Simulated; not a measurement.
```yaml
crystal:
  lattice:
    - [4.38212, 0.00000, 0.00000]
    - [-2.19106, 3.79503, 0.00000]
    - [0.00000, 0.00000, 25.04225]
  atoms:
    - { symbol: Cd, position: [0.00000, 0.00000, 0.00002] }
    - { symbol: Se, position: [0.00000, 0.00000, 0.10731] }
    - { symbol: Cd, position: [0.66667, 0.33333, 0.14280] }
    - { symbol: Se, position: [0.66667, 0.33333, 0.25002] }
    - { symbol: Cd, position: [0.33333, 0.66667, 0.28562] }
    - { symbol: Se, position: [0.33333, 0.66667, 0.39284] }
    - { symbol: Cd, position: [0.00000, 0.00000, 0.42843] }
    - { symbol: Se, position: [0.00000, 0.00000, 0.53565] }
    - { symbol: Cd, position: [0.66667, 0.33333, 0.57135] }
    - { symbol: Se, position: [0.66667, 0.33333, 0.67864] }
    - { symbol: Cd, position: [0.00000, 0.00000, 0.71424] }
    - { symbol: Se, position: [0.00000, 0.00000, 0.82153] }
    - { symbol: Cd, position: [0.66667, 0.33333, 0.85713] }
    - { symbol: Se, position: [0.66667, 0.33333, 0.96442] }
```

Level of theory: PBE (plane waves to 420 eV, PAW). Scalar-relativistic, without spin–orbit coupling; PBE gaps are too small against experiment. Its k-point mesh 9×9×2, Fermi–Dirac width 0.01 eV.

### Question
Which polytype is this, and how does it compare with the cubic form?

### Answer
CdSe 7H (hccchhh), stacking ACBACAC, hexagonality 57 %, space group P3m1 (a stacking that need not occur in nature); +0.6 meV/atom against 3C, layer spacing over a = 0.8164 (ideal 0.8165).
